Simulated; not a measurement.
# MgSe: response to strain

Consider MgSe in the rock salt structure (space group Fm-3m, No. 225; a = 5.508 Å). Axes: x, y, z lie along the cube axes.

Strains are applied to the cell and any free atomic positions relax; under biaxial strain the out-of-plane vector relaxes too.

The values are results of PBE, no SOC, not measurements.

Candidates:
(a) biaxial strain +0.50 %, plane normal [001], relaxed out of plane
(b) biaxial strain +1.00 %, plane normal [001], relaxed out of plane
(c) biaxial strain −2.00 %, plane normal [001], relaxed out of plane
(d) biaxial strain +3.00 %, plane normal [001], relaxed out of plane

Problem. Order them by out-of-plane strain, lowest first.

Solution. (d) biaxial strain +3.00 %, plane normal [001], relaxed out of plane (-1.67 %), (b) biaxial strain +1.00 %, plane normal [001], relaxed out of plane (-0.58 %), (a) biaxial strain +0.50 %, plane normal [001], relaxed out of plane (-0.28 %), (c) biaxial strain −2.00 %, plane normal [001], relaxed out of plane (+1.25 %)

Stability against distortions was not tested.
